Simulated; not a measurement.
The slab is beta-cristobalite SiO2(111) with single silanols, 2x2 cell, lowest Si atoms H-capped and held; cell 10.3 x 10.3 Å at 60°; in-plane lattice constant set by hand; about 7 Å thick over the host's atoms, 24 atoms held. All values below come from PBE-D3(BJ) (plane waves to 420 eV, PAW). k mesh 1 x 1 x 1. The slab states were run without spin polarisation. A thicker slab, a larger cell or a denser mesh can move such energies by a tenth of an eV or more. All energies are electronic energies at 0 K, without vibrations.

End point of the saddle search for this step (that it has no second negative curvature is not shown): the surface fragment of Si2Cl6 exchanges a second ligand with a neighbouring O-H group, starting from the surface left by an earlier step (Si2Cl6 exchanges a ligand with a surface O-H group and HCl forms), after HCl has left. Atoms near the reaction:

```csv
atom,x (Å),y (Å),z (Å)
Si(0),-0.077,0.377,7.539
O(16),-0.005,-1.229,7.237
O(17),1.415,0.999,7.503
O(18),-1.125,1.184,6.624
O(48),-0.711,0.925,9.070
H(49),-0.261,0.616,9.943
O(50),-2.328,3.280,8.757
H(53),1.898,3.887,9.730
Si(a0),-1.450,2.528,9.977
Si(a1),-3.203,1.963,11.434
Cl(a2),-3.335,-0.045,11.800
Cl(a3),-2.952,3.007,13.171
Cl(a4),-5.021,2.546,10.622
Cl(a6),-0.099,1.318,11.639
Cl(a7),-0.235,4.178,10.388
```

Question: Which atoms move along the unstable mode, and how sharp is the barrier?

Answer: 
```tsv
atom	x	y	z (unit mode)
Cl(a6)	0.13	-0.57	0.11
Cl(a7)	0.16	-0.42	-0.01
H(49)	0.08	0.22	0.24
Si(a0)	-0.03	-0.19	-0.23
```
The curvature along the mode is -0.2 eV/Å^2 (its overall sign is arbitrary for the vector); the point lies 2.29 eV over the start.

The cristobalite slab is an idealised model of a hydroxylated silica surface, not a relaxed bulk phase.
